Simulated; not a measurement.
## What biaxial strain −1.20 %, plane normal [001], relaxed out of plane does to BN

Start from BN (space group P6_3/mmc, No. 194; a = 2.506 Å, c = 6.615 Å; layered, stacked along the Cartesian z axis). Axes: x lies along a and z along c of the hexagonal cell.

The change: biaxial strain −1.20 %, plane normal [001], relaxed out of plane (Cartesian); in-plane vectors clamped, the third vector and the atoms free.

Method: DFT with PBE-D3(BJ), PAW potentials and a 420 eV plane-wave cutoff, no SOC. Γ-centred 15×15×5 mesh, Fermi–Dirac width 0.05 eV.

The shortest interatomic distance falls by 0.017 Å, from 1.447 Å to 1.430 Å and the pressure (mean of the normal stresses, compression positive) goes from zero to 9.17 GPa. The band gap goes up by 0.04 eV to 4.28 eV (an upper bound: an edge found on the path is not a true extremum; the changed cell) and the out-of-plane strain comes out as -0.20 %. The ratio −ε⊥/ε∥ comes out as -0.17.

Whether these cells are dynamically stable was not tested.
